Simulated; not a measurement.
System: spinel CdAl₂O₄. Method: PBEsol (plane waves, PAW).

Settings: plane-wave cutoff 520 eV, 8×8×8 k mesh, Fermi–Dirac smearing 0.01 eV, scalar-relativistic PAW data made under PBE.

A third-order Birch–Murnaghan fit to the energies gives V0 = 10.509 Å³/atom, B0 = 186 GPa, B′ = 4.3.

| V (Å³/atom) | P (GPa) |
|---|---|
| 10.090 | ___ |
| 10.300 | ___ |
| 10.510 | -0.01 |
| 10.720 | -3.55 |
| 10.931 | ___ |

Q: Estimate the withheld pressures from this fit; the answers are the runs' own values.

A: 
- 10.090, P (GPa): 8.29
- 10.300, P (GPa): 3.92
- 10.931, P (GPa): -6.74

The formula P = (3/2) B0 (x^(7/3) − x^(5/3)) [1 + (3/4)(B′ − 4)(x^(2/3) − 1)] with x = V0/V meets the computed pressures within 0.03 GPa when these rounded values are put in.

Computed values are for the static lattice.

Computing time: around 8 core-minutes (rough).

The program is a code for electronic structure.
